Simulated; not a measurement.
Starting geometry of a relaxation of a model of amorphous Hf$_{18}$O$_{36}$H, as a machine-learned potential (CHGNet) left it. It is a model cell: composition and starting density were chosen by hand, and all elements were melted together. Formal charges leave 1 electron over.

```
CELL_PARAMETERS angstrom
      8.89627     0.00000     0.00000
      0.00000     8.89627     0.00000
      0.00000     0.00000     8.89627
ATOMIC_POSITIONS crystal
  Hf 0.76578 0.95652 0.27806
  Hf 0.10514 0.05244 0.17709
  Hf 0.77135 0.14992 0.95333
  Hf 0.43523 0.26656 0.16808
  Hf 0.40394 0.57154 0.48049
  Hf 0.14699 0.69678 0.72563
  Hf 0.87127 0.73148 0.98682
  Hf 0.05657 0.05762 0.74236
  Hf 0.41575 0.93683 0.43990
  Hf 0.08799 0.36338 0.97025
  Hf 0.44511 0.95468 0.85688
  Hf 0.07741 0.69021 0.35957
  Hf 0.77786 0.41340 0.23739
  Hf 0.49040 0.65877 0.14967
  Hf 0.75826 0.80675 0.62892
  Hf 0.28456 0.25590 0.56921
  Hf 0.65261 0.19764 0.62283
  Hf 0.53298 0.50971 0.82133
  O  0.22050 0.44239 0.47313
  O  0.26029 0.76496 0.52282
  O  0.99796 0.63412 0.57644
  O  0.30131 0.63922 0.26958
  O  0.94312 0.84978 0.78144
  O  0.40478 0.17531 0.37664
  O  0.00026 0.82441 0.15803
  O  0.87307 0.35025 0.02758
  O  0.61992 0.28713 0.84191
  O  0.19807 0.27167 0.14339
  O  0.22645 0.90437 0.80518
  O  0.75719 0.93364 0.04396
  O  0.55149 0.74307 0.55371
  O  0.92258 0.11933 0.27452
  O  0.97214 0.51990 0.26594
  O  0.41177 0.09167 0.02304
  O  0.86043 0.17606 0.72738
  O  0.47254 0.74509 0.94127
  O  0.24560 0.93514 0.29267
  O  0.66220 0.97830 0.77246
  O  0.05590 0.58935 0.91941
  O  0.44204 0.45467 0.02279
  O  0.50046 0.38409 0.60744
  O  0.17444 0.27226 0.78118
  O  0.72380 0.61119 0.11266
  O  0.54933 0.85186 0.26570
  O  0.54616 0.47358 0.30091
  O  0.66488 0.01845 0.47768
  O  0.77946 0.34245 0.46921
  O  0.72614 0.64117 0.79593
  O  0.13138 0.09571 0.53858
  O  0.42992 0.07764 0.64738
  O  0.33774 0.57286 0.72709
  O  0.01405 0.11115 0.96838
  O  0.66100 0.21090 0.16201
  O  0.86964 0.81818 0.42123
  H  0.86233 0.39319 0.52120
```

Method: PBE, scalar-relativistic without spin-orbit coupling (plane waves to 420 eV, PAW). Sampling: the zone centre alone; Fermi-Dirac width 0.02 eV; collinear spin, started from a total moment of 1 μB (at the end a net moment of 1.0 μB). The cell may change its volume and shape.

Bonds are counted up to Hf-Hf 3.34 Å, Hf-O 2.60 Å, Hf-H 2.27 Å, O-O 1.58 Å, O-H 1.16 Å, H-H 0.90 Å. Two cations that share two anions don't count as bonded, nor two that share one unless they lie closer than Hf-Hf 3.25 Å.

**Question.** What does the relaxation do?

**Answer.** The energy falls by 20 meV/atom in 20 steps, and the largest force component goes from 0.58 to 0.021 eV/Å. The calculation finished and met its thresholds. The volume changes by -0.3 %, to 701.7 Å³ (the energy change holds a step of up to some meV/atom where a fresh plane-wave basis is taken at the new cell). Stress components of up to 0.0 GPa stay. Mean coordination at one set of cut-offs (metal atoms count anions alone where O, N, F or Cl are present): Hf 6.00 to 6.11, O 3.03 to 3.08, H 1.00 to 1.00. A later run seeded with moments kept them.

**Question.** How do the atoms move (Å, apart from the cell's own change and a common shift)?

**Answer.** 
```json
[
 {"atom": "H55", "dx": "0.24", "dy": "-0.22", "dz": "-0.14"},
 {"atom": "O46", "dx": "-0.15", "dy": "0.22", "dz": "-0.17"},
 {"atom": "O21", "dx": "-0.11", "dy": "0.25", "dz": "-0.05"},
 {"atom": "O35", "dx": "0.05", "dy": "0.24", "dz": "0.11"},
 {"atom": "Hf15", "dx": "0.22", "dy": "-0.12", "dz": "-0.09"},
 {"atom": "O54", "dx": "-0.14", "dy": "-0.04", "dz": "-0.23"},
 {"atom": "O37", "dx": "-0.21", "dy": "-0.12", "dz": "0.11"},
 {"atom": "O19", "dx": "-0.05", "dy": "0.07", "dz": "0.23"},
 {"atom": "O25", "dx": "0.11", "dy": "-0.08", "dz": "-0.16"},
 {"atom": "O44", "dx": "-0.16", "dy": "0.10", "dz": "-0.05"},
 {"atom": "O24", "dx": "-0.17", "dy": "0.02", "dz": "-0.05"},
 {"atom": "Hf12", "dx": "0.05", "dy": "0.15", "dz": "-0.03"},
 {"atom": "O23", "dx": "0.02", "dy": "-0.08", "dz": "0.13"},
 {"atom": "Hf1", "dx": "-0.12", "dy": "0.09", "dz": "-0.02"},
 {"atom": "Hf8", "dx": "-0.13", "dy": "-0.02", "dz": "-0.05"},
 {"atom": "O22", "dx": "0.03", "dy": "-0.10", "dz": "0.09"},
 {"atom": "O31", "dx": "0.07", "dy": "0.06", "dz": "-0.07"},
 {"atom": "Hf2", "dx": "-0.03", "dy": "-0.08", "dz": "-0.07"},
 {"atom": "O40", "dx": "-0.11", "dy": "-0.01", "dz": "0.02"},
 {"atom": "O39", "dx": "0.04", "dy": "-0.06", "dz": "-0.08"},
 {"atom": "Hf17", "dx": "0.09", "dy": "0.01", "dz": "0.05"},
 {"atom": "O51", "dx": "0.07", "dy": "0.08", "dz": "0.03"},
 {"atom": "O27", "dx": "-0.08", "dy": "-0.01", "dz": "0.06"},
 {"atom": "O49", "dx": "0.04", "dy": "-0.07", "dz": "0.05"},
 {"atom": "O34", "dx": "0.05", "dy": "-0.08", "dz": "0.01"},
 {"atom": "O38", "dx": "0.05", "dy": "0.07", "dz": "0.00"},
 {"atom": "Hf16", "dx": "-0.01", "dy": "0.00", "dz": "0.09"},
 {"atom": "O33", "dx": "0.07", "dy": "0.00", "dz": "0.04"},
 {"atom": "Hf7", "dx": "-0.01", "dy": "-0.07", "dz": "-0.05"},
 {"atom": "O47", "dx": "0.06", "dy": "0.05", "dz": "0.02"},
 {"atom": "O41", "dx": "0.07", "dy": "0.02", "dz": "0.01"},
 {"atom": "Hf13", "dx": "0.05", "dy": "0.03", "dz": "0.05"},
 {"atom": "O48", "dx": "0.02", "dy": "-0.07", "dz": "0.01"},
 {"atom": "Hf5", "dx": "0.06", "dy": "0.00", "dz": "0.03"},
 {"atom": "Hf9", "dx": "-0.05", "dy": "0.05", "dz": "0.01"},
 {"atom": "Hf10", "dx": "0.01", "dy": "-0.07", "dz": "0.01"},
 {"atom": "O42", "dx": "0.05", "dy": "-0.03", "dz": "0.03"},
 {"atom": "O43", "dx": "-0.04", "dy": "0.00", "dz": "0.05"},
 {"atom": "O26", "dx": "-0.01", "dy": "0.05", "dz": "0.05"},
 {"atom": "O36", "dx": "0.04", "dy": "-0.02", "dz": "0.04"},
 {"atom": "O32", "dx": "0.04", "dy": "0.01", "dz": "-0.04"},
 {"atom": "Hf11", "dx": "0.02", "dy": "-0.03", "dz": "-0.04"},
 {"atom": "O28", "dx": "0.01", "dy": "-0.04", "dz": "-0.04"},
 {"atom": "Hf18", "dx": "0.00", "dy": "0.00", "dz": "0.05"},
 {"atom": "O52", "dx": "-0.04", "dy": "-0.02", "dz": "-0.02"},
 {"atom": "Hf3", "dx": "-0.05", "dy": "-0.01", "dz": "0.00"},
 {"atom": "O20", "dx": "0.02", "dy": "0.01", "dz": "0.03"},
 {"atom": "O30", "dx": "-0.01", "dy": "-0.03", "dz": "0.02"},
 {"atom": "Hf6", "dx": "0.01", "dy": "-0.03", "dz": "-0.01"},
 {"atom": "O45", "dx": "0.02", "dy": "-0.02", "dz": "0.02"},
 {"atom": "O29", "dx": "0.00", "dy": "-0.01", "dz": "-0.03"},
 {"atom": "Hf14", "dx": "-0.02", "dy": "-0.01", "dz": "0.01"},
 {"atom": "O53", "dx": "0.00", "dy": "-0.01", "dz": "0.02"},
 {"atom": "Hf4", "dx": "-0.01", "dy": "0.00", "dz": "0.02"},
 {"atom": "O50", "dx": "0.02", "dy": "0.00", "dz": "0.00"}
]
```
